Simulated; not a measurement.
zinc blende InP, (111) cell, strained to AlAs (held in plane at the lattice of AlAs): strain -3.88 and -3.88 % in plane, +2.27 % along the normal after relaxing.

```
CELL_PARAMETERS angstrom
      4.05084     0.00000     0.00000
     -2.02542     3.50813     0.00000
      0.00000     0.00000    10.55763
ATOMIC_POSITIONS crystal
  In 0.00000 0.00000 0.00351
  P  0.00000 0.00000 0.24649
  In 0.33333 0.66667 0.33684
  P  0.33333 0.66667 0.57982
  In 0.66667 0.33333 0.67018
  P  0.66667 0.33333 0.91316
```

Levels used, each named beside its values: PBE (plane waves to 420 eV, PAW); r2SCAN (plane waves to 500 eV, PAW); PBE with spin-orbit coupling (plane waves to 420 eV, PAW); HSE06 (plane waves to 420 eV, PAW); HSE06 with spin-orbit coupling (plane waves to 420 eV, PAW). Geometries and values that name no level are of the first. Values not marked SOC have no spin–orbit coupling; PBE gaps are too small against experiment. Its k-point mesh 9×9×3, Fermi–Dirac width 0.01 eV. HSE06 ran on meshes of its own (6×6×2); its edges and gaps are taken over the mesh and over extra points off it, mostly where PBE has its edges.

All levels ran on one geometry.

```csv
level,mesh,gap (eV),valence edge over the mean potential (eV),conduction edge (eV)
PBE,9×9×3,0.48,3.88,4.37
r2SCAN,9×9×3,0.91,3.71,4.62
HSE06,6×6×2,1.24,3.47,4.71
PBE+SOC,9×9×3,0.46,3.91,4.37
HSE06+SOC,6×6×2,1.20,3.51,4.71
```
